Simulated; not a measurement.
## BeO with two functionals, pressure −1 GPa

Take BeO in the wurtzite structure (space group P6_3mc, No. 186; a = 2.712 Å, c = 4.404 Å) as the base.

(Cell as relaxed with PBE.)

Levels (PAW, earlier PAW set): PBE (420 eV, without spin-orbit coupling); r2SCAN (500 eV, spin-orbit coupling left out).

Each level relaxes its own structure.

```csv
base,PBE,r2SCAN
volume per atom,7.01 Å³,6.85 Å³
lattice parameter a,2.712 Å,2.690 Å
band gap,7.46 eV,8.55 eV
```

Modification: a negative pressure, −1 GPa.

```tsv
quantity	PBE	r2SCAN
band gap	7.41 eV	8.50 eV
lattice parameter a	2.716 Å	2.694 Å
valence-band top at Γ (three highest levels, from the VBM)	0.00, -0.04, -0.04 eV	0.00, -0.04, -0.04 eV
electron mass	0.53 mₑ along c, 0.60 mₑ across (at Γ)	0.53 mₑ along c, 0.60 mₑ across (at Γ)
```

PBE's band gap lies 1.098 eV below r2SCAN's; PBE's lattice parameter a lies 0.022 Å above r2SCAN's (0.8 %); the two agree on the valence-band top at Γ. Neither level is exact; r2SCAN is the comparison here, not a measurement.

Load acts through the strain it causes; cell and atoms are relaxed under it. Masses are band curvatures over ±0.01 Å⁻¹ around the edge. No phonon test of stability was made.
